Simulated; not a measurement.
The reference is AlN in the wurtzite structure (space group P6_3mc, No. 186).

```yaml
crystal:
  lattice:
    - [3.13023, 0.00000, 0.00000]
    - [-1.56512, 2.71086, 0.00000]
    - [0.00000, 0.00000, 5.01801]
  atoms:
    - { symbol: Al, position: [0.33333, 0.66667, 0.00023] }
    - { symbol: Al, position: [0.66667, 0.33333, 0.50023] }
    - { symbol: N, position: [0.33333, 0.66667, 0.38177] }
    - { symbol: N, position: [0.66667, 0.33333, 0.88177] }
```

Cartesian axes are those of the cell as printed.

Method: DFT with PBE, PAW potentials and a 420 eV plane-wave cutoff, spin-orbit coupling left out.

The change: uniaxial strain ε_xx = +0.60 %, all other strain components held at zero, atoms relaxed at fixed cell.

Problem. Predict the stress tensor and what it implies for the stiffness.

Solution. Stress of the strained cell less that of the base (GPa, compression positive):
```
  -2.20    0.00    0.00
   0.00   -0.75    0.00
   0.00    0.00   -0.58
```

Then −Δσ_ii/ε with ε = 0.0060 gives relaxed-ion elastic constants: C11 ≈ 367 GPa, C12 ≈ 126 GPa and C13 ≈ 96 GPa.

Whether these cells are dynamically stable was not tested.
